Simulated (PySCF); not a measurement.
PySCF 2.14.0, TPSSH/def2-svp, df: Al2(mu-Me)2(F)4 ([CH3][Al]([F])[F].[CH3][Al]([F])[F]), 14 atoms. The geometry is a generated start, not checked to be a minimum at this level.

| Item | Result |
|---|---|
| task | energy |
| method | tpssh |
| basis | def2-svp |
| two-electron scheme | density fitting |
| mol.max_memory | 3000 MB |
| mf.max_cycle | 100 |
| mf.conv_tol | 1e-09 (default) |
| mf.grids.level | 3 (default) |
| basis functions | 150 |
| grid points | 182496 |

```xyz
14

Al     1.2458    -0.0034     0.0529
Al    -1.2443     0.0047     0.0463
C     -0.0172     1.7622    -0.0526
H      0.9807     2.1662     0.2084
H     -0.6967     2.2911     0.6354
H     -0.2248     2.1377    -1.0627
F      2.0390     0.0306     1.4943
F      2.1158     0.0423    -1.3419
C      0.0186    -1.7640    -0.0198
H     -0.9967    -2.1546     0.1994
H      0.6578    -2.2808     0.7130
H      0.2697    -2.1664    -1.0087
F     -2.0391    -0.0132     1.4870
F     -2.1088    -0.0524    -1.3511
```

With the defaults (mf.DIIS = CDIIS, mf.diis = true, mf.diis_damp = 0, mf.init_guess = minao, mf.diis_space = 8, mf.damp = 0, mf.diis_start_cycle = 1) it converges in 12 Fock builds. One run each on 2 threads, 1 BLAS thread, with these changes:
- mf.init_guess = 1e
- mf.init_guess = sap
- mf.diis = false
- mf.diis_space = 5
- mf.diis_space = 3
- mf.DIIS = ADIIS
- mf.damp = 0.3, mf.diis_start_cycle = 4
- mf.diis_damp = 0.3
- mf.DIIS = EDIIS

### Question
Which of these changes keep the SCF from converging, or lead it to another solution?

### Answer
No convergence: mf.DIIS = EDIIS; mf.diis = false (the run ends without SCF convergence in 100 cycles). The rest reach the solution of the defaults.

```
setting                                 Fock builds             end
--------------------------------------  -----------  --------------
the defaults                                     12   same solution
mf.diis_damp = 0.3                               12   same solution
mf.diis_space = 5                                12   same solution
mf.diis_space = 3                                13   same solution
mf.init_guess = sap                              15   same solution
mf.damp = 0.3, mf.diis_start_cycle = 4           15   same solution
mf.DIIS = ADIIS                                  16   same solution
mf.init_guess = 1e                               17   same solution
mf.DIIS = EDIIS                                 101  no convergence
mf.diis = false                                 101  no convergence
```
